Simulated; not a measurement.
# InP, response to strain

The parent structure is InP in the zinc blende structure (space group F-43m, No. 216).

```
CELL_PARAMETERS angstrom
      0.00000     2.97990     2.97990
      2.97990     0.00000     2.97990
      2.97990     2.97990     0.00000
ATOMIC_POSITIONS crystal
  P  0.75000 0.75000 0.75000
  In 0.00000 0.00000 0.00000
```

Cartesian axes are those of the cell as printed.

Strains are applied to the cell and any free atomic positions relax; under biaxial strain the out-of-plane vector relaxes too; under stress the whole cell relaxes.

Method: PBE (PAW; 420 eV plane waves; spin-orbit coupling left out), earlier PAW set.

Candidates:
(a) biaxial strain +0.48 %, plane normal [111], relaxed out of plane
(b) uniaxial stress, 5 GPa compression along z
(c) uniaxial strain ε_xx = −3.90 %
(d) uniaxial stress, 3 GPa tension along x
(e) biaxial strain −0.79 %, plane normal [001], relaxed out of plane

Before the change:

The band gap is 0.44 eV.

Question: Order them by band gap, lowest first.

Answer: (b) uniaxial stress, 5 GPa compression along z (0.11 eV), (d) uniaxial stress, 3 GPa tension along x (0.22 eV), (a) biaxial strain +0.48 %, plane normal [111], relaxed out of plane (0.37 eV), (e) biaxial strain −0.79 %, plane normal [001], relaxed out of plane (0.45 eV), (c) uniaxial strain ε_xx = −3.90 % (0.53 eV)

Gaps are Kohn–Sham eigenvalue differences; semilocal functionals usually give less than the measured gap. Stability under load was not tested beyond the relaxation. The zero or small gap of InP under uniaxial stress, 5 GPa compression along z and InP under uniaxial stress, 3 GPa tension along x can change with the level of theory.
